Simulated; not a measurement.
Partial pair distribution functions of a relaxed model of amorphous carbon (C$_{80}$), broadened by 0.06 Å; density 2.21 g/cm³. Level of theory: PBE-D3(BJ), scalar-relativistic without spin-orbit coupling (plane waves to 420 eV, PAW).

A CHGNet melt-quench gave the starting glass, which DFT then relaxed. The hot cell started wider than the set density and was brought back towards it in steps. It is the lowest in DFT energy of 2 quenches. It is a model cell: composition and starting density were chosen by hand, and all elements were melted together. The geometry includes D3(BJ) dispersion. Its density started from a set value of 2.96 and ended at 2.21 g/cm³. The quench (nominally 250 K/ps over its main leg) was far faster than any real one, so the model tends to hold more defects than a real film. Values belong to this one cell and scatter from quench to quench. Volume and shape were free in the relaxation. On a 2×2×2 Γ-centred mesh force components of up to 0.28 eV/Å stay, since the relaxation ran on one k-point at (1/4, 1/4, 1/4).

```
r (Å)  g C-C
-----  -----
1.15    0.00
1.25    0.21
1.35    2.79
1.45    5.12
1.55    2.02
1.65    0.33
1.75    0.05
1.85    0.01
1.95    0.00
2.05    0.05
2.15    0.14
2.25    0.61
2.35    1.59
2.45    1.95
2.55    1.78
2.65    1.18
2.75    0.68
2.85    0.65
2.95    0.62
3.05    0.58
3.15    0.72
3.25    0.78
3.35    0.85
3.45    0.94
3.55    1.06
3.65    1.22
3.75    1.33
3.85    1.13
3.95    0.87
4.05    0.80
4.15    0.99
4.25    1.03
4.35    0.97
4.45    0.99
```

Within 1.80 Å each C has 3.08 C neighbours on average.
